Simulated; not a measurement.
Base system: KNbO₃ in the cubic perovskite structure (space group Pm-3m, No. 221; a = 3.9963 Å). Axes: x, y, z lie along the cube axes.

All numbers come from DFT with r2SCAN, PAW potentials and a 500 eV plane-wave cutoff, no spin-orbit coupling, earlier PAW set.

Before the change:

* **Shortest interatomic distance**: 1.998 Å

Modification: biaxial strain +1.19 %, plane normal [110], relaxed out of plane (Cartesian); in-plane vectors clamped, the third vector and the atoms free.

**Question.** Estimate the effect on the shortest interatomic distance.

**Answer.** The shortest interatomic distance increases by 0.004 Å (1.998 Å → 2.002 Å).

**Question.** Predict the new out-of-plane strain.

**Answer.** The out-of-plane strain amounts to -0.77 %.

Whether these cells are dynamically stable was not tested. Many cubic perovskites are stable only at high temperature; tilts and polar distortions were not tested. This is not the structure that KNbO3 has at room temperature and ambient pressure.
